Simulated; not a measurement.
Smallest direct gap on the k points sampled of Ge (model structure, I-43m, No. 217, 23 atoms in the cell) at several levels of theory

No measured value is used here.

| level (code) | value (eV) | cell (Å³/atom) |
|---|---|---|
| LDA | 1.04 | 24.31 |
| PBEsol | 1.06 | 25.01 |
| r²SCAN | … | 25.04 |
| r²SCAN+rVV10 | 1.31 | 24.79 |

Fill in the missing entries.


- r²SCAN, value (eV): 1.34

At these levels the smallest gap is indirect and lower: LDA 0.93, PBEsol 0.95, r²SCAN 1.24, r²SCAN+rVV10 1.21 eV. Computed values are for a static lattice. Spin–orbit coupling is included only where a level's name says +SOC; with heavier elements it mostly lowers gaps and can invert bands.  Each level is taken at its own relaxed cell. Cutoffs differ between the levels. The program's density-functional and Hartree–Fock values are scalar-relativistic unless marked +SOC, with PAW data made under PBE.

A model structure was made by putting elements into a prototype or built by hand; it is no filed structure, need not be a known phase, and can be a saddle point held by its symmetry.
